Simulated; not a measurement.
Base system: BeS in the zinc blende structure (space group F-43m, No. 216; a = 4.8761 Å). Axes: x, y, z lie along the cube axes.

Level of theory: PBE, PAW, cutoff 420 eV, spin-orbit coupling left out.

Before the change:

- Electron mass: 0.84 mₑ along k, 0.29 mₑ across (at X)
- Valley order: X along ⟨100⟩ 3.15 eV

Now apply this change: uniaxial strain ε_zz = +2.50 %, all other strain components held at zero, atoms relaxed at fixed cell.

Estimate the effect on the electron mass and valley order.

The electron mass changes from 0.84 mₑ along k, 0.29 mₑ across (at X) to 0.83 mₑ along k, 0.30 mₑ across (at X); the valley order (the lowest conduction-band minima on the path, energy above the VBM, named in the base's zone) changes from X along ⟨100⟩ 3.15 eV to X along [010] 3.09 eV; X along [001] 3.28 eV.

The levels and masses belong to the bands next to the band gap. Masses are band curvatures over ±0.01 Å⁻¹ around the edge. Along k means along the line from Γ to the band edge. Stability against distortions was not tested.
